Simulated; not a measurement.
hcp Ru (0 0 1) on silicon (0 0 1), C on 2 of 5 substrate sites at each interface (film strained to the substrate, faces as cut)

A periodic stack without vacuum, hcp Ru (0 0 1) on silicon (0 0 1), C on 2 of 5 substrate sites at each interface (film strained to the substrate, faces as cut): substrate slab Si56C4, film Ru72, surface cells [[0, -1], [5, 1]] and [[2, 2], [0, 6]], film strained by -3.3 and +0.5 %, faces Si/Si and Ru/Ru as cut (like faces can put a slab off its formula).

The start was prepared with a machine-learned potential, and the result is one local minimum, with the in-plane cell held and forces under 0.04 eV/Å; the film can end far from its bulk form.

Method: PBE (plane waves to 420 eV, PAW). No spin–orbit coupling; the runs are not spin-polarised; PBE gaps are too small against experiment. Its k-point mesh 6×2×1, Fermi–Dirac width 0.05 eV.

```
Quantity                                                                                     Result
--------------------------------------------------------------------------------  -----------------
interface area                                                                              74.8 Å²
period                                                                                      28.21 Å
gaps between the outermost planes at the two interfaces                           -0.26 and -0.17 Å
Ru–Si contacts across the interfaces within 1.22 times the sum of covalent radii    48, mean 2.55 Å
C–Ru contacts across the interfaces within 1.22 times the sum of covalent radii     12, mean 2.10 Å
hole barrier (PBE)                                                                          0.22 eV
electron barrier (PBE)                                                                      0.39 eV
```

```xyz
132
Lattice="5.4700 0.0000 -0.0102 8.2051 13.6740 0.1961 1.7575 2.3069 28.2467" Properties=species:S:1:pos:R:3 pbc="T T T"
Si    13.9265    14.2082     1.7513
Si     2.6242     2.6771     1.9111
Si     4.7824     6.0103     1.2984
Si     7.7857     8.1188     2.2112
Si    10.8697    11.0558     2.0852
C      1.7950     1.4176     0.7493
Si     4.8182     3.4170     1.2368
C      7.2398     6.7825     1.0199
Si     8.9793     9.9081     1.2384
Si    12.9307    11.9720     1.3067
Si    10.9490    13.7870     4.7618
Si     5.4900     2.9110     4.6376
Si     8.1955     5.5641     4.7174
Si     5.3398     8.2692     4.8523
Si     8.1741    11.0642     4.7131
Si     4.2198     1.5060     3.2507
Si     6.8720     4.2610     3.2594
Si     9.5005     6.9696     3.3580
Si     6.6378     9.6652     3.5372
Si     9.5006    12.5434     3.3208
Si    13.6460    13.7481     7.4956
Si     2.7269     2.8019     7.4160
Si     5.4650     5.5215     7.4654
Si     8.1287     8.2738     7.4914
Si    10.8990    11.0216     7.4959
Si     1.3865     1.4804     5.9806
Si     4.0986     4.1825     6.0756
Si     6.8022     6.9000     6.1038
Si     9.4658     9.6826     6.1570
Si    12.2799    12.3780     6.1233
Si    10.8679    13.7416    10.3260
Si     5.4608     2.7311    10.1187
Si     8.2357     5.5019    10.1930
Si     5.4081     8.2374    10.2025
Si     8.1681    10.9697    10.1931
Si     4.0849     1.3912     8.7423
Si     6.8447     4.1467     8.8161
Si     9.5431     6.8843     8.7969
Si     6.7658     9.6193     8.8599
Si     9.5425    12.3872     8.8847
Si    13.5120    13.6705    13.0212
Si     2.8088     2.7502    13.0494
Si     5.7128     5.2450    12.8638
Si     8.1818     8.1575    12.9261
Si    10.8709    10.9556    12.9222
Si     1.3424     1.4567    11.6047
Si     4.1385     4.0506    11.5333
Si     6.8008     6.8529    11.5199
Si     9.5037     9.5829    11.5762
Si    12.2643    12.2894    11.5733
C     10.4497    13.9820    15.5261
Si     5.0471     3.3089    14.8353
C      8.7036     5.6302    15.2282
Si     5.0511     8.4372    15.0122
Si     7.5341    12.0801    15.0426
Si     3.8703     1.1024    14.5390
Si     7.3547     4.4101    14.5563
Si     9.6576     6.5884    13.9323
Si     7.5855     9.2134    15.0172
Si     9.7833    12.6324    14.3822
Ru     4.9415     1.7105    16.7197
Ru     6.3270     4.0114    16.7396
Ru     7.7097     6.3372    16.8501
Ru     9.0816     8.6549    16.8813
Ru    11.0667    10.7307    15.2129
Ru    11.8267    13.0870    16.8390
Ru     2.2174     1.7656    16.7260
Ru     3.5978     4.0565    16.6187
Ru     4.8891     6.3410    16.7989
Ru     6.3311     8.5724    16.9845
Ru     7.7622    10.8373    17.0628
Ru     9.1003    13.0467    16.8252
Ru    13.1648    13.8192    19.0248
Ru     6.3292     2.4451    18.8622
Ru     7.6725     4.7392    18.9465
Ru     9.0387     7.0099    18.9536
Ru    10.4099     9.3118    19.0723
Ru    11.7166    11.5511    18.9999
Ru    10.4164    13.8561    19.0806
Ru     3.5863     2.4467    18.8778
Ru     4.9304     4.7280    18.8932
Ru     6.2897     6.9907    19.0280
Ru     7.6915     9.2861    19.1088
Ru     9.1375    11.5659    19.0415
Ru    13.1524    15.3418    21.2500
Ru     6.3145     3.9431    21.0585
Ru     7.6810     6.2102    21.1387
Ru     9.0621     8.4917    21.1594
Ru    10.4239    10.7884    21.2166
Ru    11.8011    13.0610    21.1744
Ru    10.4270    15.3475    21.2628
Ru     3.5807     3.9447    21.0499
Ru     4.9395     6.2094    21.1426
Ru     6.3151     8.4923    21.1890
Ru     7.6905    10.7944    21.1978
Ru     9.0556    13.0705    21.2013
Ru    13.1576    13.7832    23.4048
Ru     6.3116     2.3788    23.1977
Ru     7.6732     4.6470    23.3201
Ru     9.0497     6.9194    23.2918
Ru    10.4145     9.2111    23.3559
Ru    11.7985    11.4976    23.3507
Ru    10.4294    13.7698    23.4191
Ru     3.5923     2.3764    23.2314
Ru     4.9515     4.6463    23.2941
Ru     6.3216     6.9129    23.3238
Ru     7.6996     9.2070    23.3337
Ru     9.0617    11.5043    23.3591
Ru    13.1435    15.2708    25.6344
Ru     6.3027     3.8935    25.4712
Ru     7.7513     6.1626    25.5010
Ru     9.0784     8.3988    25.4724
Ru    10.4378    10.6902    25.5223
Ru    11.8263    12.9742    25.5045
Ru    10.4230    15.3033    25.5842
Ru     3.5974     3.8652    25.4125
Ru     4.8805     6.1552    25.4676
Ru     6.3240     8.4353    25.4028
Ru     7.7182    10.6960    25.4648
Ru     9.0381    12.9857    25.5489
Ru    13.0970    13.6714    27.7784
Ru     6.3331     2.3111    27.5933
Ru     7.6409     4.6173    27.6802
Ru     8.6435     7.0450    29.2092
Ru    10.3839     9.0922    27.7694
Ru    11.8168    11.3620    27.5587
Ru    10.4342    13.6906    27.5860
Ru     3.5795     2.2756    27.5846
Ru     4.9137     4.6809    27.6840
Ru     6.2453     6.8951    27.4625
Ru     7.7532     9.1723    27.6572
Ru     9.0741    11.4042    27.6264
```
